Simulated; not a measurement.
# A computed series for TiS2: element substitutions

The reference is TiS2 in the CdI2 type structure (space group P-3m1, No. 164; layered, stacked along the Cartesian z axis).

```
TiS2
1.0
    3.36050     0.00000     0.00000
   -1.68025     2.91028     0.00000
    0.00000     0.00000     5.52286
Ti S
1 2
Direct
  0.00000   0.00000   0.00000
  0.33333   0.66667   0.25856
  0.66667   0.33333   0.74144
```

Each row replaces one element on all its sites; cell and atoms are relaxed.

Computed with plane-wave PAW DFT at the PBE-D3(BJ) level (unnamed code 420 eV), spin-orbit coupling left out, earlier PAW set.

Candidates:
(a) Ti → Sn
(b) Ti → Zr
(c) S → O

For the base:

```
Property  Result
--------  ------
Band gap    zero
```

**Question.** Order them by band gap, lowest first.

**Answer.** (b) Ti → Zr (0.66 eV), (a) Ti → Sn (1.27 eV), (c) S → O (2.51 eV)

No phonon test of stability was made. As relaxed here, TiO2 is a hypothetical phase, not in the database extracts checked. The final runs are not spin-polarised. A zero or small gap of TiS2 can be the functional's error rather than a property of the material.
